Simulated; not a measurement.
Input:

```yaml
crystal:
  lattice:
    - [3.89948, 0.00000, 0.00000]
    - [0.00000, 3.89948, 0.00000]
    - [1.94974, -1.94974, 2.88709]
  atoms:
    - { symbol: Te, position: [0.25000, 0.25000, 0.50000] }
    - { symbol: Be, position: [0.00000, 0.00000, 0.00000] }
```

A single point on BeTe with a change (biaxial strain −2.63 %, plane normal [001], relaxed out of plane), its geometry relaxed with PBE.

Method: plane-wave PAW DFT at the PBE level (unnamed code 420 eV), noncollinear with spin-orbit coupling. Γ-centred 10×10×10 mesh, Fermi–Dirac width 0.05 eV.

Task: Predict the gap character, valence-band top at Γ, electron mass and pressure.

Result: The gap character comes out as indirect, Γ → X and the valence-band top at Γ (three highest Kramers pairs, from the VBM) is 0.00, -0.17, -1.06 eV. The electron mass is 1.7 mₑ along k, 0.26 mₑ across (at X) and the pressure is 2.06 GPa.

Single points use the geometry relaxed with PBE. Effective masses come from finite differences of ±0.01 Å⁻¹. Along k means along the line from Γ to the band edge. Whether these cells are dynamically stable was not tested. The cell was made from BeTe in the zinc blende structure (space group F-43m, No. 216) by this change: biaxial strain −2.63 %, plane normal [001], relaxed out of plane.
